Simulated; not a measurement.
Results of PBE-D3(BJ) (plane waves, PAW) for cubic perovskite BaZrO3.

Settings: plane-wave cutoff 520 eV, 8×8×8 k mesh, Fermi–Dirac smearing 0.01 eV, scalar-relativistic PAW data made under PBE.

Response to compression and expansion:

```csv
V (Å³/atom),P (GPa),direct gap at Γ (eV),smallest gap on the k mesh (eV)
13.957,11.02,3.482,3.360
14.254,6.94,3.467,3.314
14.551,3.28,3.449,3.268
14.848,0.00,3.427,3.221
15.145,-2.95,3.402,3.174
15.442,-5.59,3.373,3.127
15.739,-7.96,3.343,3.080
```

The fundamental gap (3.22 eV at the equilibrium volume, with added k points) lies elsewhere than Γ–Γ.

Measured, for comparison: band gap 5.3 eV (temperature not stated, no zero-point or thermal correction, first of three measured values (5.3, 4.86, 4.8); as tabulated in Lindman et al. (2015), arXiv:1503.06612).

Spin–orbit coupling is not included.
